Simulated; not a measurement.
**What Se → Mo does to WSe2**

Start from WSe2 in the 2H-MoS2 type structure (space group P6_3/mmc, No. 194; a = 3.300 Å, c = 13.151 Å; layered, stacked along the Cartesian z axis).

One thing is altered: Mo takes the place of Se on all its sites; the structure is relaxed again.

Calculations: Kohn–Sham DFT with the r2SCAN+rVV10 functional, run with PAW and 500 eV plane waves, no spin-orbit coupling. Γ-centred 19×19×4 mesh, Fermi–Dirac width 0.05 eV, for the changed cell.

```yaml
volume_per_atom: 15.97 Å³ (base 20.67 Å³)
density: 13.02 g/cm³ (base 9.15 g/cm³)
lattice_parameter_a: 2.739 Å (base 3.300 Å)
c/a ratio: 5.386 (base 3.985)
space_group: P6_3/mmc (No. 194) (base P6_3/mmc (No. 194))
band_gap: zero (base 1.12 eV)
```

Final structure:

```yaml
crystal:
  lattice:
    - [2.73852, 0.00000, 0.00000]
    - [-1.36926, 2.37163, 0.00000]
    - [0.00000, 0.00000, 14.75073]
  atoms:
    - { symbol: W, position: [0.33333, 0.66667, 0.25000] }
    - { symbol: W, position: [0.66667, 0.33333, 0.75000] }
    - { symbol: Mo, position: [0.33333, 0.66667, 0.58324] }
    - { symbol: Mo, position: [0.66667, 0.33333, 0.08324] }
    - { symbol: Mo, position: [0.66667, 0.33333, 0.41676] }
    - { symbol: Mo, position: [0.33333, 0.66667, 0.91676] }
```

Spin-orbit coupling, missing from the scalar runs, can matter with W. No phonon test of stability was made. As relaxed here, Mo2W is a hypothetical phase, not in the database extracts checked. The final runs are not spin-polarised. Mo2W changed shape or symmetry markedly on relaxing and may have left the parent's structure type.
